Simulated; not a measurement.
The parent structure is MoSi₂ (space group I4/mmm, No. 139; a = 3.2017 Å, c = 7.8186 Å).

Structures relaxed with Kohn–Sham DFT with the r2SCAN functional, run with PAW and 500 eV plane waves, no SOC.

Base:

Simulated powder pattern, Cu Kα1, λ = 1.54056 Å (kinematic, ideal powder, no thermal factors, no anomalous dispersion; the 8 strongest lines at most, above 2 %, up to 2θ = 90°):

```
2θ (°)  I/Imax (%)    hkl
------  ----------  -----
22.73           32  (002)
30.14           60  (101)
39.78           71  (110)
44.80          100  (103)
46.30           19  (112)
57.52           23  (200)
75.73           41  (213)
86.01           15  (116)
```

Modification: a hydrostatic pressure of 100 GPa.

Q: Predict the new powder pattern.

A: 
Simulated powder pattern, Cu Kα1, λ = 1.54056 Å (kinematic, ideal powder, no thermal factors, no anomalous dispersion; the 8 strongest lines at most, above 2 %, up to 2θ = 90°):

```json
[
 {"2θ (°)": "24.42", "I/Imax (%)": "32", "hkl": "(002)"},
 {"2θ (°)": "33.12", "I/Imax (%)": "62", "hkl": "(101)"},
 {"2θ (°)": "43.96", "I/Imax (%)": "69", "hkl": "(110)"},
 {"2θ (°)": "48.81", "I/Imax (%)": "100", "hkl": "(103)"},
 {"2θ (°)": "50.93", "I/Imax (%)": "17", "hkl": "(112)"},
 {"2θ (°)": "63.92", "I/Imax (%)": "22", "hkl": "(200)"},
 {"2θ (°)": "73.91", "I/Imax (%)": "12", "hkl": "(211)"},
 {"2θ (°)": "84.36", "I/Imax (%)": "41", "hkl": "(213)"}
]
```

The indices refer to the base's conventional cell; one index is shown for lines that coincide.

A case with no gap was solved on a k-mesh chosen for an insulator, which is coarse for it. Load acts through the strain it causes; cell and atoms are relaxed under it. Whether these cells are dynamically stable was not tested. Competing high-pressure phases were not computed. The final runs are not spin-polarised.
